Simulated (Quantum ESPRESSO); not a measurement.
Band structure of MgF₂ (P1, 6 atoms in the cell).

```xyz
6
Lattice="4.6152 0.0000 0.0000 0.0000 4.6152 0.0000 0.0000 0.0000 3.0478" Properties=species:S:1:pos:R:3 pbc="T T T"
Mg     2.3517     2.2800     1.5061
Mg    -0.0401     0.0147     0.0071
F      3.2204     3.2229     0.0159
F      1.4151     1.4111     0.0119
F      3.7089     0.9096     1.5158
F      0.8820     3.6997     1.5150
```

Method of the run: PBEsol, GBRV 1.5 ultrasoft (PBESOL) pseudopotentials (plane waves; Quantum ESPRESSO 7.5).

Settings: ecutwfc = 40 Ry; ecutrho = 200 Ry; occupations = smearing; smearing = fd; degauss = 0.00147 Ry; potentials = {Mg: mg_pbesol_v1.4.uspp.F.UPF, F: f_pbesol_v1.4.uspp.F.UPF}; K_POINTS = automatic 5 5 8 1 1 1; nbnd = 36; conv_thr = 1e-10 Ry.

The starting cell comes from a database of computed structures (which also holds hypothetical and non-ambient phases and stackings), without a prior relaxation at this level. Its atoms were displaced at random from the sites of space group no. 136.

**Question.** Predict the gap along the standard path and the places of the band edges.

**Answer.** The gap along the path is 6.89 eV, direct at Γ to within 0.01 eV.

Levels in eV from the top of the valence band on the SCF mesh, bands 21 to 28:
```tsv
point	21	22	23	24	25	26	27	28
Γ	-0.66	-0.41	-0.32	0.06	6.95	12.05	12.09	13.57
X	-1.08	-0.82	-0.51	-0.26	9.31	9.43	13.23	13.39
M	-1.00	-0.96	-0.77	-0.66	11.01	11.10	11.12	11.27
Z	-1.36	-1.20	-0.87	-0.72	11.65	11.74	14.74	14.77
R	-0.96	-0.88	-0.58	-0.48	12.55	12.57	13.33	13.38
A	-0.82	-0.66	-0.47	-0.33	13.08	13.11	13.21	13.28
```
